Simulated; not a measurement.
Base system: InAs in the zinc blende structure (space group F-43m, No. 216; a = 6.087 Å). Axes: x, y, z lie along the cube axes.

The values are results of Kohn–Sham DFT with the PBEsol functional, run with PAW and 420 eV plane waves, no spin-orbit coupling, not measurements.

For the base:

The volume per atom is 28.20 Å³.

One thing is altered: biaxial strain +0.50 %, plane normal [001], relaxed out of plane (Cartesian); in-plane vectors clamped, the third vector and the atoms free.

What does the calculation give for the energy relative to the base after the change?

The energy increases by 0.3 meV/atom.

Estimate the effect on the valley order.

The valley order (the lowest conduction-band minima on the path, energy above the VBM, named in the base's zone) comes out as Γ 0.04 eV; L along [1-1-1] 0.84 eV; X along [001] 1.47 eV; X along [100] 1.51 eV. The Γ entry is not the usual s-like conduction valley: PBEsol wrongly closes the gap of unstrained InAs and puts the s-like level below the p-like valence top. The strain splits the p-like levels at Γ, and the upper one is counted here as the conduction band.

What does the calculation give for the volume per atom after the change?

The volume per atom grows by 0.12 Å³ (28.20 Å³ → 28.32 Å³).

Whether these cells are dynamically stable was not tested. The final runs are not spin-polarised.
